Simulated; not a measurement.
```
CdTe
1.0
    4.62445     0.00000     0.00000
    2.31222     4.00489     0.00000
    2.31222    -1.33496     3.85569
Te Cd
1 1
Direct
  0.49739   0.75131   0.25392
  0.00261   0.99869   0.99608
```

No spin polarisation.

All numbers come from PBE/PAW, without spin-orbit coupling. Settings: 9×9×9 k-points, 0.05 eV Fermi–Dirac smearing.

**Question.** What is the computed valence-band top at Γ (three highest levels, from the VBM)?

**Answer.** 0.00, 0.00, -0.11 eV.

**Question.** What is the computed band gap?

**Answer.** 0.59 eV.

**Question.** What is the computed mean in-plane stress (compression positive)?

**Answer.** +0.8 GPa.

With Te present, leaving out spin-orbit coupling can change the band edges. The cells carry an imposed strain or load. No phonon test of stability was made. The cell was made from CdTe in the zinc blende structure (space group F-43m, No. 216) by this change: biaxial strain −1.18 %, plane normal [111], relaxed out of plane.
